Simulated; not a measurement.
Adsorption energy and surface dipole of O on the 1x1 (100) surface of rock-salt TiN (cut with top plane N + Ti), one in a 2x2 cell, started at the site 'bridge N-Ti (span 2.1 Å)', worked from the runs' numbers; total energies count from the potentials' own zero.

Host crystal: rock-salt TiN, a metal or without a clear band gap (PBE).

The numbers are results of PBE (plane waves to 420 eV, PAW), not measurements.

Set-up: 33 atoms, 6.5 Å thick at the start under the adsorbate (thin: gaps and levels are the slab's own); mesh 5x5x1; 0.1 eV smearing; dipole correction on; 16 atoms held, the rest relaxed; held to the start's symmetry, so lower structures may exist; no spin, no spin-orbit, no U, no dispersion correction. At the end it is bonded to Ti. In PBE it is, or lies within 0.03 eV of, the lowest of the starts that converged.

```csv
quantity,value
slab with the adsorbate,-46755.726 eV
"clean slab, same cell and mesh",-46187.872 eV
"reference, ½ O2(g)",-564.968 eV
area of the cell,36.07 Å²
change of the step from the bottom to the top vacuum level,2.636 eV
```

### Question
What is the adsorption energy against this reference?

### Answer
E(slab + adsorbate) − E(slab) − E(reference) = -2.88 eV, so in this state the adsorbate is more stable than in the reference, at a coverage of 2.77 a nm².

### Question
What dipole does adsorption add to the slab along the outward normal (Helmholtz relation, ε₀ = 0.005526 e/(V·Å))?

### Answer
p = −ε₀·A·ΔV = -0.526 e·Å = -2.52 D; its negative end points to the vacuum, which raises the vacuum level.
